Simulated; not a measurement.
Cs2NaBiF6, pressure series

Start from Cs2NaBiF6 (space group Fm-3m, No. 225; a = 9.352 Å).

Cell and atoms are relaxed at each pressure.

Level of theory: PBE, spin-orbit coupling left out.

Candidates:
(a) pressure 5 GPa
(b) pressure 7.5 GPa
(c) pressure 0.3 GPa
(d) pressure 3 GPa

For the base:

```
Quantity               Value
-------------------  -------
Smallest direct gap  5.16 eV
```

Task: Order them by smallest direct gap, lowest first.

Result: (c) pressure 0.3 GPa (5.18 eV), (d) pressure 3 GPa (5.29 eV), (a) pressure 5 GPa (5.35 eV), (b) pressure 7.5 GPa (5.41 eV)

With Bi present, leaving out spin-orbit coupling can change the band edges. Load acts through the strain it causes; cell and atoms are relaxed under it. Whether these cells are dynamically stable was not tested. No other phases were tried under pressure.
